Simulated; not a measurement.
# Thermal expansion of Lu in the hcp (Mg type) structure

Method: the quasi-harmonic free energy, PBEsol functional, plane-wave PAW; phonon mesh 3×3×3, k mesh 12×12×6. The run noted for some of its cells that some bands missed the eigensolver's tolerance.

```tsv
T (K)	α_a (10⁻⁶/K)	α_c (10⁻⁶/K)	C_P (J/mol/K)	bulk modulus B_T (GPa)	γ
100	5.2	16.3	22.5	49.9	0.98
200	5.8	18.9	25.1	49.2	1.00
```

```json
{
  "conventional lattice constants at 250 K": "a = 3.450 Å, c = 5.365 Å",
  "entropy at 250 K": "45.8 J/(mol K)",
  "adiabatic bulk modulus at 250 K": "49.2 GPa",
  "bulk_modulus_without_vibrations": "50.7 GPa",
  "zero_point_volume_expansion": "0.19 %"
}
```

Zero-point expansion is included. So are the electronic free energy and the change of the harmonic modes with both a and c. Anharmonic terms beyond that are not.

Whether this phase is the stable one at each condition was not tested.

The PAW data sets were generated under PBE and serve the other functionals too.
